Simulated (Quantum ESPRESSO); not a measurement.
A self-consistent single point of InH (P6_3mc, 4 atoms in the cell) with Quantum ESPRESSO

Computed with PBEsol, PseudoDojo standard norm-conserving (PBESOL) pseudopotentials (plane waves; Quantum ESPRESSO).

Input as run:

```fortran
&control
  calculation = 'scf'
  prefix = 'run'
  outdir = './work'
  pseudo_dir = './'
  tprnfor = .true.
  tstress = .true.
/
&system
  ibrav = 4
  celldm(1) = 6.4833858627
  celldm(3) = 1.965836526586
  nat = 4
  ntyp = 2
  ecutwfc = 75
  occupations = 'smearing'
  smearing = 'gauss'
  degauss = 0.0099958
/
&electrons
  conv_thr = 1.0d-10
  mixing_beta = 0.7
/
ATOMIC_SPECIES
In   114.8180  In.upf
H      1.0080  H.upf
ATOMIC_POSITIONS alat
In    0.0000000000    0.5773502692    0.6754221138
In    0.5000000000    0.2886751346    1.6583403771
H     0.0000000000    0.5773502692    0.0617665837
H     0.5000000000    0.2886751346    1.0446848470
K_POINTS automatic
8 8 4  0 0 0
```

Output (repeated stretches shortened):

```
     G-vector sticks info
     --------------------
     sticks:   dense  smooth     PW     G-vecs:    dense   smooth      PW
     Sum         859     859    253                40697    40697    6373

     bravais-lattice index     =            4
     lattice parameter (alat)  =       6.4834  a.u.
     unit-cell volume          =     463.9633 (a.u.)^3
     number of atoms/cell      =            4
     number of atomic types    =            2
     number of electrons       =        28.00
     number of Kohn-Sham states=           18
     kinetic-energy cutoff     =      75.0000  Ry
     charge density cutoff     =     300.0000  Ry
     scf convergence threshold =      1.0E-10
     mixing beta               =       0.7000
     number of iterations used =            8  plain     mixing
     Exchange-correlation= PBESOL
                           (   1   4  10   8   0   0   0)

     crystal axes: (cart. coord. in units of alat)
               a(1) = (   1.000000   0.000000   0.000000 )
               a(2) = (  -0.500000   0.866025   0.000000 )
               a(3) = (   0.000000   0.000000   1.965837 )

     reciprocal axes: (cart. coord. in units 2 pi/alat)
               b(1) = (  1.000000  0.577350 -0.000000 )
               b(2) = (  0.000000  1.154701  0.000000 )
               b(3) = (  0.000000 -0.000000  0.508689 )

     ./In.upf
     Pseudo is Norm-conserving + core correction, Zval = 13.0
     Using radial grid of 1940 points,  6 beta functions with:

     ./H.upf
     Pseudo is Norm-conserving, Zval =  1.0
     Using radial grid of 1180 points,  3 beta functions with:

     atomic species   valence    mass     pseudopotential
     In               13.00   114.81800     In( 1.00)
     H                 1.00     1.00800     H ( 1.00)

     12 Sym. Ops. (no inversion) found ( 6 have fractional translation)

   Cartesian axes

     site n.     atom                  positions (alat units)
         1        In     tau(   1) = (   0.0000000   0.5773503   0.6754221  )
         2        In     tau(   2) = (   0.5000000   0.2886751   1.6583404  )
         3        H      tau(   3) = (   0.0000000   0.5773503   0.0617666  )
         4        H      tau(   4) = (   0.5000000   0.2886751   1.0446848  )

     number of k points=    30  Gaussian smearing, width (Ry)=  0.0100
                       cart. coord. in units 2pi/alat
        k(    1) = (   0.0000000   0.0000000   0.0000000), wk =   0.0078125
        k(    2) = (   0.0000000   0.0000000   0.1271723), wk =   0.0156250
        k(    3) = (   0.0000000   0.0000000  -0.2543446), wk =   0.0078125
   [... 27 lines left out ...]

     Dense  grid:    40697 G-vectors     FFT dimensions: (  36,  36,  72)

     Initial potential from superposition of free atoms

     starting charge      27.9930, renormalised to      28.0000

     Self-consistent Calculation

     iteration #  1     ecut=    75.00 Ry     beta= 0.70
     Davidson diagonalization with overlap
     ethr =  1.00E-02,  avg # of iterations =  2.9

     Threshold (ethr) on eigenvalues was too large:
     Diagonalizing with lowered threshold

     Davidson diagonalization with overlap
     ethr =  3.31E-04,  avg # of iterations =  2.5

     total energy              =    -267.33700262 Ry
     estimated scf accuracy    <       0.09474907 Ry

     iteration #  2     ecut=    75.00 Ry     beta= 0.70
     Davidson diagonalization with overlap
     ethr =  3.38E-04,  avg # of iterations =  2.0

     total energy              =    -267.36120991 Ry
     estimated scf accuracy    <       0.01081847 Ry

     iteration #  3     ecut=    75.00 Ry     beta= 0.70
     Davidson diagonalization with overlap
     ethr =  3.86E-05,  avg # of iterations =  3.6

     total energy              =    -267.36309133 Ry
     estimated scf accuracy    <       0.00013693 Ry

   [... 4 blocks of this kind left out ...]

     iteration #  8     ecut=    75.00 Ry     beta= 0.70
     Davidson diagonalization with overlap
     ethr =  4.28E-11,  avg # of iterations =  4.8

     total energy              =    -267.36318154 Ry
     estimated scf accuracy    <          2.4E-09 Ry

     iteration #  9     ecut=    75.00 Ry     beta= 0.70
     Davidson diagonalization with overlap
     ethr =  8.48E-12,  avg # of iterations =  2.2

     End of self-consistent calculation

          k = 0.0000 0.0000 0.0000 (  5081 PWs)   bands (ev):

    -6.9853  -6.9734  -6.9182  -6.9182  -6.9129  -6.9129  -6.7773  -6.7773
    -6.7370  -6.7370  -1.9567   0.8688   2.3594   9.9538  12.6047  13.6379
    15.4361  15.4361

          k = 0.0000 0.0000 0.1272 (  5075 PWs)   bands (ev):

    -6.9824  -6.9741  -6.9181  -6.9181  -6.9143  -6.9143  -6.7707  -6.7707
    -6.7423  -6.7423  -1.7462  -0.0823   3.7238   8.3883  13.1984  13.6158
    15.6091  15.6091

   [... 28 blocks of this kind left out ...]

     the Fermi energy is     7.6215 ev

!    total energy              =    -267.36318154 Ry
     estimated scf accuracy    <          8.7E-12 Ry
     smearing contrib. (-TS)   =      -0.00185537 Ry
     internal energy E=F+TS    =    -267.36132616 Ry

     The total energy is F=E-TS. E is the sum of the following terms:
     one-electron contribution =     -86.08577773 Ry
     hartree contribution      =      62.85914348 Ry
     xc contribution           =     -80.50254946 Ry
     ewald contribution        =    -163.63214245 Ry

     convergence has been achieved in   9 iterations

     Forces acting on atoms (cartesian axes, Ry/au):

     atom    1 type  1   force =     0.00000000   -0.00000000   -0.00111368
     atom    2 type  1   force =     0.00000000    0.00000000   -0.00111368
     atom    3 type  2   force =     0.00000000   -0.00000000    0.00111368
     atom    4 type  2   force =    -0.00000000    0.00000000    0.00111368

     Total force =     0.002227     Total SCF correction =     0.000001

          total   stress  (Ry/bohr**3)                   (kbar)     P=      -26.36
  -0.00017248  -0.00000000   0.00000000          -25.37       -0.00        0.00
  -0.00000000  -0.00017248   0.00000000           -0.00      -25.37        0.00
   0.00000000   0.00000000  -0.00019264            0.00        0.00      -28.34

   JOB DONE.
```

The run converged in 9 iterations.

The starting cell comes from a database of computed structures (which also holds hypothetical and non-ambient phases and stackings), without a prior relaxation at this level.
